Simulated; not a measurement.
# VN: isotropic strain +2.08 %

The parent structure is VN in the rock salt structure (space group Fm-3m, No. 225; a = 4.116 Å; ferromagnetic; relaxed with 0.1 eV smearing).

Modification: an isotropic linear strain of +2.08 %; the atoms relax in the strained cell.

Method: r2SCAN (plane waves to 500 eV, PAW, no spin-orbit coupling). Γ-centred 24×24×24 mesh, Fermi–Dirac width 0.1 eV.

Volume per atom: 9.27 Å³ (base 8.72 Å³)
Space group: Fm-3m (No. 225) (base Fm-3m (No. 225))
Shortest interatomic distance: 2.101 Å (base 2.058 Å)
Energy relative to the base (free energy F): +19 meV/atom
Pressure: -10.9 GPa (base 0.0 GPa)
Band gap: zero (base zero)
Magnetic state: ferromagnetic (base ferromagnetic)
Largest site moment: 1.13 μB (base 0.65 μB)

Cost of the whole job for the changed cell (relaxation, final SCF and bands): around 30 core-seconds (rough).

Other magnetic orders, which the real material may have, were not ruled out. No phonon test of stability was made. Seeded moments were not kept for the base.

The program is a code for electronic structure.
